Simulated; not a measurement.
The parent structure is Pb in the fcc (Cu type) structure (space group Fm-3m, No. 225; a = 5.040 Å; relaxed with 0.1 eV smearing). Axes: x, y, z lie along the cube axes.

The values are results of PBE (PAW; 420 eV plane waves; no spin-orbit coupling), not measurements.

Modification: a pure shear with ε_xy = ε_yx = 0.0057, atoms relaxed at fixed cell.

### Question
What happens to the stress?

### Answer
The stress (xx, yy, zz, yz, xz, xy; compression positive) amounts to (0.0, 0.0, 0.0, 0.0, 0.0, -0.2) GPa.

### Question
What does the calculation give for the energy relative to the base after the change?

### Answer
The energy hardly moves.

The cells carry an imposed strain or load. Stability against distortions was not tested.
